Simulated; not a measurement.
GaN has the hexagonal space group P6₃mc (No. 186), the wurtzite structure, Pearson symbol hP4. Cell: a = b = 3.183 Å, c = 5.185 Å, α = β = 90.00°, γ = 120.00°. Ga on 2b is surrounded by 4 N at 1.946–1.953 Å (tetrahedral). N on 2b is surrounded by 4 Ga at 1.946–1.953 Å (tetrahedral). (Neighbours: up to the widest gap in distance over summed covalent radii, below 1.35, at either atom; cation-cation and far metal-metal contacts left out.)

Levels: band masses from PBEsol with spin-orbit coupling, rigid bands; dielectric response from LDA.

How strongly do carriers couple to polar optical modes here, and what mobility does that allow at 300 K?

electrons: mass 0.179 mₑ, α = 0.39, about 3200 cm²/(V·s) by the iterated Boltzmann equation for weak coupling; holes: mass 1.54 mₑ, α = 1.15, intermediate coupling to a stiff mode, where neither simple mobility formula holds (ε∞ 5.7, static ε 10.1, LO 91 meV).

Model: isotropic Fröhlich coupling of one parabolic band to one effective longitudinal optical (LO) phonon, from the dielectric constants and phonon modes at the zone centre, chosen so that α equals the sum over the polar modes. Acoustic, nonpolar, intervalley and impurity scattering are left out, and they lower the mobility further; with several valleys or bands the averaged mass is a rough stand-in. Semilocal functionals tend to overestimate ε∞, which makes α low and the mobility high.
